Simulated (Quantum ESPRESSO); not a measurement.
## Quantum ESPRESSO run on HfO2 (Pca2_1, 12 atoms in the cell): self-consistent single point

Method of the run: PBE, PSlibrary PAW (PBE) pseudopotentials (plane waves; Quantum ESPRESSO 7.5).

This input was run:

```fortran
&CONTROL
    calculation = 'scf',
    prefix = 'run',
    outdir = './out',
    pseudo_dir = './',
    tprnfor = .true.,
    tstress = .true.,
/
&SYSTEM
    ibrav = 0,
    nat = 12,
    ntyp = 2,
    ecutwfc = 55,
    ecutrho = 330,
    occupations = 'smearing',
    smearing = 'gauss',
    degauss = 0.019992,
/
&ELECTRONS
    conv_thr = 1.0d-10,
    mixing_beta = 0.3,
/
ATOMIC_SPECIES
Hf   178.4900  Hf.pbe-spn-kjpaw_psl.1.0.0.UPF
O     15.9990  O.pbe-n-kjpaw_psl.0.1.UPF
CELL_PARAMETERS {angstrom}
   5.3070290000     0.0000000000     0.0000000000
   0.0000000000     5.1133120000     0.0000000000
   0.0000000000     0.0000000000     5.1223930000
ATOMIC_POSITIONS {crystal}
Hf    0.0300000000    0.2670000000    0.2500000000
Hf    0.9700000000    0.7330000000    0.7500000000
Hf    0.5300000000    0.7330000000    0.2500000000
Hf    0.4700000000    0.2670000000    0.7500000000
O     0.3610000000    0.0680000000    0.1060000000
O     0.6390000000    0.9320000000    0.6060000000
O     0.8610000000    0.9320000000    0.1060000000
O     0.1390000000    0.0680000000    0.6060000000
O     0.2290000000    0.5370000000    0.0000000000
O     0.7710000000    0.4630000000    0.5000000000
O     0.7290000000    0.4630000000    0.0000000000
O     0.2710000000    0.5370000000    0.5000000000
K_POINTS {automatic}
3 3 3  0 0 0
```

Output (repeated stretches shortened):

```
     file Hf.pbe-spn-kjpaw_psl.1.0.0.UPF: wavefunction(s)  5P renormalized
     file O.pbe-n-kjpaw_psl.0.1.UPF: wavefunction(s)  2P renormalized
     Message from routine setup:
     using ibrav=0 with symmetry is DISCOURAGED, use correct ibrav instead
     G-vector sticks info
     --------------------
     sticks:   dense  smooth     PW     G-vecs:    dense   smooth      PW
     Sum        2539    1695    467                94861    51683    7429

     bravais-lattice index     =            0
     lattice parameter (alat)  =      10.0288  a.u.
     unit-cell volume          =     938.0441 (a.u.)^3
     number of atoms/cell      =           12
     number of atomic types    =            2
     number of electrons       =        96.00
     number of Kohn-Sham states=           58
     kinetic-energy cutoff     =      55.0000  Ry
     charge density cutoff     =     330.0000  Ry
     scf convergence threshold =      1.0E-10
     mixing beta               =       0.3000
     number of iterations used =            8  plain     mixing
     Exchange-correlation= SLA  PW   PBX  PBC
                           (   1   4   3   4   0   0   0)

     crystal axes: (cart. coord. in units of alat)
               a(1) = (   1.000000   0.000000   0.000000 )
               a(2) = (   0.000000   0.963498   0.000000 )
               a(3) = (   0.000000   0.000000   0.965209 )

     reciprocal axes: (cart. coord. in units 2 pi/alat)
               b(1) = (  1.000000  0.000000  0.000000 )
               b(2) = (  0.000000  1.037885  0.000000 )
               b(3) = (  0.000000  0.000000  1.036045 )

     ./Hf.pbe-spn-kjpaw_psl.1.0.0.UPF
     Pseudo is Projector augmented-wave + core cor, Zval = 12.0
     Shape of augmentation charge: PSQ
     Using radial grid of 1271 points,  6 beta functions with:
     Q(r) pseudized with 0 coefficients

     ./O.pbe-n-kjpaw_psl.0.1.UPF
     Pseudo is Projector augmented-wave + core cor, Zval =  6.0
     Shape of augmentation charge: BESSEL
     Using radial grid of 1095 points,  4 beta functions with:
     Q(r) pseudized with 0 coefficients

     atomic species   valence    mass     pseudopotential
     Hf               12.00   178.49000     Hf( 1.00)
     O                 6.00    15.99900     O ( 1.00)

      4 Sym. Ops. (no inversion) found ( 3 have fractional translation)

   Cartesian axes

     site n.     atom                  positions (alat units)
         1        Hf     tau(   1) = (   0.0300000   0.2572540   0.2413023  )
         2        Hf     tau(   2) = (   0.9700000   0.7062441   0.7239069  )
         3        Hf     tau(   3) = (   0.5300000   0.7062441   0.2413023  )
         4        Hf     tau(   4) = (   0.4700000   0.2572540   0.7239069  )
         5        O      tau(   5) = (   0.3610000   0.0655179   0.1023122  )
         6        O      tau(   6) = (   0.6390000   0.8979802   0.5849168  )
         7        O      tau(   7) = (   0.8610000   0.8979802   0.1023122  )
         8        O      tau(   8) = (   0.1390000   0.0655179   0.5849168  )
         9        O      tau(   9) = (   0.2290000   0.5173984   0.0000000  )
        10        O      tau(  10) = (   0.7710000   0.4460996   0.4826046  )
        11        O      tau(  11) = (   0.7290000   0.4460996   0.0000000  )
        12        O      tau(  12) = (   0.2710000   0.5173984   0.4826046  )

     number of k points=     8  Gaussian smearing, width (Ry)=  0.0200
                       cart. coord. in units 2pi/alat
        k(    1) = (   0.0000000   0.0000000   0.0000000), wk =   0.0740741
        k(    2) = (   0.0000000   0.0000000   0.3453483), wk =   0.1481481
        k(    3) = (   0.0000000   0.3459616   0.0000000), wk =   0.1481481
        k(    4) = (   0.0000000   0.3459616   0.3453483), wk =   0.2962963
        k(    5) = (   0.3333333   0.0000000   0.0000000), wk =   0.1481481
        k(    6) = (   0.3333333   0.0000000   0.3453483), wk =   0.2962963
        k(    7) = (   0.3333333   0.3459616   0.0000000), wk =   0.2962963
        k(    8) = (   0.3333333   0.3459616   0.3453483), wk =   0.5925926

     Dense  grid:    94861 G-vectors     FFT dimensions: (  60,  60,  60)

     Smooth grid:    51683 G-vectors     FFT dimensions: (  48,  45,  48)

     Initial potential from superposition of free atoms

     starting charge      95.9924, renormalised to      96.0000

     Self-consistent Calculation

     iteration #  1     ecut=    55.00 Ry     beta= 0.30
     Davidson diagonalization with overlap
     ethr =  1.00E-02,  avg # of iterations =  2.0

     total energy              =   -3119.49963105 Ry
     estimated scf accuracy    <       4.23637261 Ry

     iteration #  2     ecut=    55.00 Ry     beta= 0.30
     Davidson diagonalization with overlap
     ethr =  4.41E-03,  avg # of iterations =  2.0

     total energy              =   -3120.11277931 Ry
     estimated scf accuracy    <       0.22524998 Ry

     iteration #  3     ecut=    55.00 Ry     beta= 0.30
     Davidson diagonalization with overlap
     ethr =  2.35E-04,  avg # of iterations =  6.9

     total energy              =   -3120.18835381 Ry
     estimated scf accuracy    <       0.13865178 Ry

   [... 10 blocks of this kind left out ...]

     iteration # 14     ecut=    55.00 Ry     beta= 0.30
     Davidson diagonalization with overlap
     ethr =  1.05E-12,  avg # of iterations =  2.4

     total energy              =   -3120.22907574 Ry
     estimated scf accuracy    <          8.2E-10 Ry

     iteration # 15     ecut=    55.00 Ry     beta= 0.30
     Davidson diagonalization with overlap
     ethr =  8.52E-13,  avg # of iterations =  2.0

     End of self-consistent calculation

          k = 0.0000 0.0000 0.0000 (  6451 PWs)   bands (ev):

   -49.9459 -49.9309 -49.9308 -49.9294 -18.8455 -18.8235 -18.8199 -18.6111
   -18.5808 -18.5575 -18.5476 -18.5451 -18.5364 -18.4452 -18.4452 -18.4449
    -7.2036  -5.9159  -5.7351  -5.6889  -5.2199  -5.1521  -5.0769  -4.9905
     5.4346   5.4947   5.6181   6.2842   6.4147   6.5044   7.7246   7.7437
     7.8143   7.8215   8.2438   8.5785   8.6244   8.8965   9.0016   9.3108
     9.3321   9.5823   9.6756   9.7500  10.0483  10.5086  10.6630  10.8442
    15.5743  15.7751  15.9491  16.3309  16.3946  16.4667  16.5258  16.5299
    16.8672  17.2525

          k = 0.0000 0.0000 0.3453 (  6475 PWs)   bands (ev):

   -49.9418 -49.9336 -49.9309 -49.9309 -18.7817 -18.7651 -18.7586 -18.6811
   -18.6049 -18.5713 -18.5657 -18.5568 -18.5057 -18.4973 -18.4684 -18.4680
    -6.8054  -6.0077  -5.8503  -5.7373  -5.3097  -5.1691  -5.1133  -5.0310
     5.6045   5.8819   6.3365   6.3489   6.7021   7.0775   7.1539   7.2250
     7.3880   7.8712   8.0868   8.3128   8.6856   8.7002   8.9601   8.9824
     9.0146   9.4285   9.7320   9.8101  10.1706  10.4625  10.5593  10.6424
    15.3314  15.5461  15.8051  16.0836  16.5669  16.5781  16.6217  16.7649
    17.7125  17.7944

   [... 6 blocks of this kind left out ...]

     the Fermi energy is    13.6538 ev

!    total energy              =   -3120.22907574 Ry
     estimated scf accuracy    <          4.2E-11 Ry
     smearing contrib. (-TS)   =      -0.00000000 Ry
     internal energy E=F+TS    =   -3120.22907574 Ry

     The total energy is F=E-TS. E is the sum of the following terms:
     one-electron contribution =    -111.28914762 Ry
     hartree contribution      =     117.40527249 Ry
     xc contribution           =    -225.78634333 Ry
     ewald contribution        =    -527.65318803 Ry
     one-center paw contrib.   =   -2372.90566925 Ry

     convergence has been achieved in  15 iterations

     Forces acting on atoms (cartesian axes, Ry/au):

     atom    1 type  1   force =     0.00912502   -0.01483504    0.00175860
     atom    2 type  1   force =    -0.00912502    0.01483504    0.00175860
     atom    3 type  1   force =     0.00912502    0.01483504    0.00175860
     atom    4 type  1   force =    -0.00912502   -0.01483504    0.00175860
     atom    5 type  2   force =     0.00566087   -0.00741547   -0.00051320
     atom    6 type  2   force =    -0.00566087    0.00741547   -0.00051320
     atom    7 type  2   force =     0.00566087    0.00741547   -0.00051320
     atom    8 type  2   force =    -0.00566087   -0.00741547   -0.00051320
     atom    9 type  2   force =    -0.00374358   -0.00442913   -0.00124540
     atom   10 type  2   force =     0.00374358    0.00442913   -0.00124540
     atom   11 type  2   force =    -0.00374358    0.00442913   -0.00124540
     atom   12 type  2   force =     0.00374358   -0.00442913   -0.00124540

     Total force =     0.041421     Total SCF correction =     0.000011

          total   stress  (Ry/bohr**3)                   (kbar)     P=     -112.64
  -0.00072536   0.00000000   0.00000000         -106.70        0.00        0.00
   0.00000000  -0.00085970   0.00000000            0.00     -126.47        0.00
   0.00000000   0.00000000  -0.00071200            0.00        0.00     -104.74

   JOB DONE.
```

The run converged in 15 iterations.

The starting cell was generated: it has the structure of the known polar orthorhombic (ferroelectric) phase of HfO2, without a prior relaxation. Its lattice was rescaled by a random factor within 2.5 % of one. With a pressure of about -11 GPa the cell is away from its equilibrium volume at this level.

Cost on one core of a shared machine: roughly 2 min.
